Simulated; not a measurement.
Subject: the energy change on adding C2 to slab B from C (graphite). Reaction: cell B + 2 C (graphite) → cell A. Negative: the products are lower in energy.

Cell A: a stack of composition Co3C2 built on Co (hcp, P6₃/mmc) (0001), with 3 atoms on that crystal's sites, 5 atoms, hexagonal cell of 2.47 Å (5.3 Å²), symmetry P3m1 within 0.02 Å, 6.1 Å thick under 16 Å of vacuum, in-plane vectors held at the crystal's, which may strain the added film; planes from bottom to top: Co × 3 | C2, its two faces unlike (dipole correction applied); against B it holds C2 more, on a cell with one atom a plane; spin state with PBE: parallel moments, net moment 4.8 μB a cell, k-point mesh 21×21×1.
```
Co3C2
1.0
    2.46924     0.00000     0.00000
   -1.23462     2.13843     0.00000
    0.00000     0.00000    22.07756
Co C
3 2
Direct
  0.00000   0.00000   0.36395
  0.33333   0.66667   0.45285
  0.00000   0.00000   0.54203
  0.00000   0.00000   0.63821
  0.66667   0.33333   0.63746
```

Cell B: a sheet of composition Co3 laid out as a (0001) plane of Co (hcp, P6₃/mmc), 3 atoms, hexagonal cell of 2.47 Å (5.3 Å²), symmetry P-6m2 within 0.02 Å, 4.0 Å thick under 16 Å of vacuum, in-plane vectors held at the crystal's; planes from bottom to top: Co × 3; all atoms within 0.5 Å of the crystal's sites, in a cell too small to show a reconstruction; a model cell; spin state with PBE: parallel moments, net moment 5.0 μB a cell, k-point mesh 21×21×1.
```xyz
3
Lattice="2.4692 0.0000 0.0000 -1.2346 2.1384 0.0000 0.0000 0.0000 20.0057" Properties=species:S:1:pos:R:3 pbc="T T T"
Co     0.0000     0.0000     8.0206
Co     0.0000     1.4256    10.0028
Co     0.0000     0.0000    11.9851
```

Reference: C (graphite, P6₃/mmc), 4 atoms in the cell, k-point mesh 18×18×6 on the run's own vectors. Conventional cell: a = 2.4650 Å, b = 2.4650 Å, c = 6.7419 Å, α = 90.00°, β = 90.00°, γ = 120.00°.

All numbers come from an electronic-structure code, plane waves with PAW, the program's default PAW set, cutoff 420 eV, 500 eV for r2SCAN. The structures are at rest with PBE+D3(BJ), within the held lattices; other levels are single points on them. Neutral cells; Fermi-Dirac smearing of at most 0.10 eV in the solids, energies taken to zero width. The lattices are those relaxed with PBE+D3(BJ) or held as stated, so at other levels the solids can be strained, which adds to the spread. A dispersion term (D3(BJ), or D4 for r2SCAN) was computed beside these levels and is taken off wherever the name lacks it. No zero-point or thermal terms. Cells are local rest points, mostly with their start's symmetry. Spin states are those reached from the starting moments, not proven ground states. Values are for these cell sizes. The state moves with the level: A has a net moment of 5.2 μB with r2SCAN and 4.8 μB with PBE. The state moves with the level: A has a net moment of 5.2 μB with r2SCAN+D4 and 4.8 μB with PBE. Cell A has symmetry P3m1 within 0.02 Å and got no random move, so less symmetric positions, which may lie lower, weren't tried. Cell B has symmetry P-6m2 within 0.02 Å and got no random move, so less symmetric positions, which may lie lower, weren't tried.

Levels: PBE, PBE+D3(BJ), PBEsol, RPBE, r2SCAN, r2SCAN+D4.

Problem. At which levels does the right-hand side lie lower?

Solution. too close to call: PBE (0.01), r2SCAN (0.01), r2SCAN+D4 (-0.02); downhill: PBE+D3(BJ) (-0.09), PBEsol (-0.23); uphill: RPBE (0.15) (values in eV; within 0.05 eV of zero counts as too close to call). The levels shown span 0.38 eV, from PBEsol (-0.23) to RPBE (0.15). They disagree on the sign.
